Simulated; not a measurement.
Base system: InAs in the zinc blende structure (space group F-43m, No. 216; a = 6.1863 Å). Axes: x, y, z lie along the cube axes.

The values are results of DFT with PBE, PAW potentials and a 420 eV plane-wave cutoff, no SOC, not measurements.

Base values:

The band gap is zero, the pressure is 0.0 GPa and the shortest interatomic distance comes out as 2.679 Å.

Now apply this change: tensile biaxial strain of 0.70 % in the plane normal to [110], as in epitaxy on a mismatched substrate; the out-of-plane cell vector and the atoms relax.

Q: How does this affect the band gap?

A: The band gap stays zero.

Q: How does this affect the pressure?

A: The pressure (mean of the normal stresses, compression positive) goes from zero to -0.5 GPa.

Q: How does this affect the energy relative to the base?

A: The energy increases by 0.9 meV/atom.

Q: Predict the new shortest interatomic distance.

A: The shortest interatomic distance increases by 0.005 Å, from 2.679 Å to 2.684 Å.

A biaxial case was relaxed in a doubled cell and then solved in the primitive one. Stability against distortions was not tested. The final runs are not spin-polarised. Gaps under 0.05 eV, about the width of the smearing, are given as zero. A zero or small gap of InAs can be the functional's error rather than a property of the material.
